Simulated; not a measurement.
Base system: SnS in the rock salt structure (space group Fm-3m, No. 225; a = 5.849 Å; a model cell). Axes: x, y, z lie along the cube axes.

(Cell as relaxed with PBE.)

Levels (PAW): PBE (420 eV, spin-orbit coupling left out); PBEsol (420 eV, no SOC).

Each level relaxes its own structure.

| base | PBE | PBEsol |
|---|---|---|
| volume per atom | 25.01 Å³ | 23.69 Å³ |
| lattice parameter a | 5.849 Å | 5.744 Å |

One thing is altered: uniaxial strain ε_yy = +0.90 %, all other strain components held at zero, atoms relaxed at fixed cell.

```csv
quantity,PBE,PBEsol
shortest interatomic distance,2.924 Å,2.872 Å
energy relative to the base (free energy F),+0.8 meV/atom,+0.9 meV/atom
"pressure (mean of the normal stresses, compression positive)",-0.5 GPa,-0.5 GPa
```

PBE's shortest interatomic distance lies 0.052 Å above PBEsol's (1.8 %); the two agree on the pressure. Neither level is exact; PBEsol is the comparison here, not a measurement.

No phonon test of stability was made. The base started in P3_121 and relaxed to Fm-3m at this level. The final runs are not spin-polarised. Gaps under 0.05 eV, about the width of the smearing, are given as zero.
